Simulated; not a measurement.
# NiP: pressure series

Take NiP (space group Pbca, No. 61; a = 4.803 Å, b = 6.872 Å, c = 5.940 Å; non-magnetic) as the base.

Cell and atoms are relaxed at each pressure.

Calculations: PBEsol (PAW, spin-orbit coupling left out).

| pressure (GPa) | volume per atom (Å³/atom) |
|---|---|
| -2 | 12.399 |
| -1 | 12.323 |
| 0 | 12.252 |
| 0.3 | 12.231 |
| 1.5 | ? |
| 3 | 12.049 |
| 5 | 11.924 |
| 7.5 | 11.777 |
| 10 | 11.640 |

Fit the third-order Birch–Murnaghan form P(V) = (3B₀/2)[(V₀/V)^(7/3) − (V₀/V)^(5/3)]·[1 + (3/4)(B₀′ − 4)((V₀/V)^(2/3) − 1)] (squares taken in P) to the rows shown and predict the withheld row.

Least squares on the printed values gives V₀ = 12.252 Å³/atom, B₀ = 173 GPa, B₀′ = 4.8; this predicts 12.148 Å³/atom, and the run gives 12.149 Å³/atom, in agreement.

Load acts through the strain it causes; cell and atoms are relaxed under it. Stability against distortions was not tested. No other phases were tried under pressure. Seeded moments were not kept for the base. All final runs are without spin polarisation.
